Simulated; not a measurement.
GaN (zinc-blende, strained to I-4m2; not the stable wurtzite phase), PBE with spin-orbit coupling, rigid bands run with an electronic-structure code: Condition of this run: uniaxial stress along [001] of 4 GPa (compression positive) (the target of the relaxation). band gap 1.70 eV, N_c = 1.81e18 cm⁻³ and N_v = 1.87e19 cm⁻³ at 300 K, conductivity masses along z (a = (0.00, 2.27, 2.19) Å; b = (2.27, 0.00, 2.19) Å; c = (2.27, 2.27, 0.00) Å) of 0.168 mₑ (electrons) and 0.527 mₑ (holes). Take k_BT = 0.02585 eV.

Task: Find the intrinsic carrier density and the intrinsic Fermi level.

Result: n_i = √(N_c N_v) exp(−E_g/2k_BT) = 5.82e18 × exp(−32.88) = 3.1e4 cm⁻³. The level lies (k_BT/2) ln(N_v/N_c) = 30 meV from mid-gap (positive towards the conduction band). Each 0.1 eV added to the gap lowers n_i by a factor of 6.9.

Task: What built-in voltage has an abrupt junction with N_A = 1e16 and N_D = 1e17 cm⁻³, all dopants ionised?

Result: V_bi = E_g/e − (k_BT/e) ln(N_c N_v/(N_A N_D)) = 1.70 − 0.02585 × 10.43 = 1.43 V. It follows the computed gap one for one.

Task: A film of it is 8 nm thick, with its normal along the direction named. Estimate the confinement energies in an infinite well.

Result: ħ²π²/(2m t²) = 0.376 eV·nm²/(m/mₑ × t²) gives 35.0 meV for electrons and 11.1 meV for holes, so the gap would widen to about 1.75 eV. Finite barriers and nonparabolic bands lower this, and with several valleys or bands the heaviest mass along the normal sets the lowest level, not this average.

Rigid, parabolic bands with the computed gap, which PBE puts far too low for GaN: the real n_i is many orders of magnitude smaller and the built-in voltage higher; masses take one relaxation time for all states. Geometry: cell and atoms relaxed with PBEsol.
